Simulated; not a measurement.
Base system: RbBr in the rock salt structure (space group Fm-3m, No. 225).

```xyz
2
Lattice="0.0000 3.4216 3.4216 3.4216 0.0000 3.4216 3.4216 3.4216 0.0000" Properties=species:S:1:pos:R:3 pbc="T T T"
Rb     0.0000     0.0000     0.0000
Br     3.4216     3.4216     3.4216
```

Cartesian axes are those of the cell as printed.

Calculations: PBEsol, no spin-orbit coupling.

Base values:

The valence-band top at Γ comes out as 0.00, 0.00, 0.00 eV and the electron mass is 0.36 mₑ (at Γ). The valley order is Γ 4.22 eV; X along ⟨100⟩ 5.50 eV.

It is then changed as follows: a pure shear with ε_xy = ε_yx = 0.0057; the atoms relax in the strained cell.

Q: Predict the new valence-band top at Γ, electron mass, energy relative to the base, valley order and stress.

A: The valence-band top at Γ (three highest levels, from the VBM) goes from 0.00, 0.00, 0.00 eV to 0.00, -0.01, -0.02 eV; the electron mass stays 0.36 mₑ (at Γ); the energy stays essentially unchanged; the valley order (the lowest conduction-band minima on the path, energy above the VBM, named in the base's zone) goes from Γ 4.22 eV; X along ⟨100⟩ 5.50 eV to Γ 4.22 eV; X along [001] 5.49 eV; X along [100] 5.49 eV; the stress (xx, yy, zz, yz, xz, xy; compression positive) comes out as (0.01, 0.01, 0.01, 0.00, 0.00, -0.05) GPa.

The levels and masses belong to the bands next to the band gap. Effective masses come from finite differences of ±0.01 Å⁻¹. No phonon test of stability was made.
